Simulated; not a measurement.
**ZnO: response to strain**

The reference is ZnO in the wurtzite structure (space group P6_3mc, No. 186; a = 3.235 Å, c = 5.211 Å). Axes: x lies along a and z along c of the hexagonal cell.

Strains are applied to the cell and any free atomic positions relax; under biaxial strain the out-of-plane vector relaxes too; under stress the whole cell relaxes.

The values are results of DFT with r2SCAN, PAW potentials and a 500 eV plane-wave cutoff, no spin-orbit coupling, not measurements.

Notes on the quantities. energy relative to the base: free energy F.

```csv
variant,band gap,energy relative to the base,volume per atom,electron mass
base,1.24 eV,0 meV/atom,11.81 Å³,0.19 mₑ (at Γ)
"biaxial strain +4.48 %, plane normal [001], relaxed out of plane",?,–,12.22 Å³,?
isotropic strain −2.94 %,1.37 eV,+48 meV/atom,10.80 Å³,0.21 mₑ (at Γ)
uniaxial strain ε_zz = +1.05 %,1.21 eV,+0.9 meV/atom,11.93 Å³,–
uniaxial strain ε_zz = +1.38 %,1.20 eV,+1.5 meV/atom,11.97 Å³,0.19 mₑ (at Γ)
"uniaxial stress, 3 GPa tension along x",1.21 eV,+2.8 meV/atom,11.88 Å³,0.19 mₑ (at Γ)
```

Q: Some entries are withheld; estimate them.

A: 
- biaxial strain +4.48 %, plane normal [001], relaxed out of plane, band gap: 1.26 eV
- biaxial strain +4.48 %, plane normal [001], relaxed out of plane, electron mass: 0.20 mₑ out of plane, 0.18 mₑ in plane (at Γ)

Masses are band curvatures over ±0.01 Å⁻¹ around the edge. Stability under load was not tested beyond the relaxation.
